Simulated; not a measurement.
**A computed series for TaS2: element substitutions**

The parent structure is TaS₂ in the CdI2 type structure (space group P-3m1, No. 164; a = 3.275 Å, c = 5.588 Å; layered, stacked along the Cartesian z axis).

Each row replaces one element on all its sites; cell and atoms are relaxed.

All numbers come from PBEsol-D3(BJ) (PAW, no spin-orbit coupling), earlier PAW set.

```json
[
 {"variant": "base", "c/a ratio": "1.706", "lattice parameter a": "3.275 Å"},
 {"variant": "S → P", "c/a ratio": "1.734", "lattice parameter a": "3.064 Å"},
 {"variant": "Ta → Hf", "c/a ratio": "1.572", "lattice parameter a": "3.548 Å"},
 {"variant": "S → Si", "c/a ratio": "?", "lattice parameter a": "?"},
 {"variant": "S → Se", "c/a ratio": "1.760", "lattice parameter a": "3.380 Å"}
]
```

Task: Some entries are withheld; estimate them.

Result: 
- S → Si, c/a ratio: 2.112
- S → Si, lattice parameter a: 2.883 Å

Whether these cells are dynamically stable was not tested. As relaxed here, TaP2 and TaSi2 are hypothetical phases, not in the database extracts checked. For TaSe2 in this form, whether it has been made was not checked. The final runs are not spin-polarised. An odd electron count without spin: TaP2, TaS2, TaSi2 and TaSe2. TaSi2 changed shape or symmetry markedly on relaxing and may have left the parent's structure type. The D3 term's C6 switches between coordination references near this geometry, which can add small steps to energies.
